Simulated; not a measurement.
Consider CdSe in the zinc blende structure (space group F-43m, No. 216).

Levels (PAW): PBEsol (420 eV, scalar-relativistic without spin-orbit coupling); r2SCAN (500 eV, no SOC); HSE06 (420 eV, no SOC).

Levels that relaxed their own cell: PBEsol.

Measured: band gap 1.77 eV (0 K or low temperature; as listed in arXiv:1206.3780); lattice parameter a 6.077 Å (room temperature; as listed in arXiv:1206.3780).

Problem. Knowing the measured values, estimate what each level computes.

Solution. 
```json
[
 {"level": "PBEsol", "band gap": "0.48 eV", "lattice parameter a": "6.082 Å"},
 {"level": "r2SCAN", "band gap": "1.10 eV", "lattice parameter a": "–"},
 {"level": "HSE06", "band gap": "1.55 eV", "lattice parameter a": "–"}
]
```

Computed minus measured — band gap: PBEsol -1.29 eV, r2SCAN -0.67 eV, HSE06 -0.22 eV (closest: HSE06); lattice parameter a: PBEsol +0.1 %. Measured values not marked as corrected hold thermal and zero-point effects that the static-lattice runs lack. A measured gap can be an optical one, lowered by exciton binding. Levels without spin-orbit coupling miss its lowering of the gap, often about a third of the valence-band splitting.

Single points use the geometry relaxed with PBEsol. Stability against distortions was not tested.
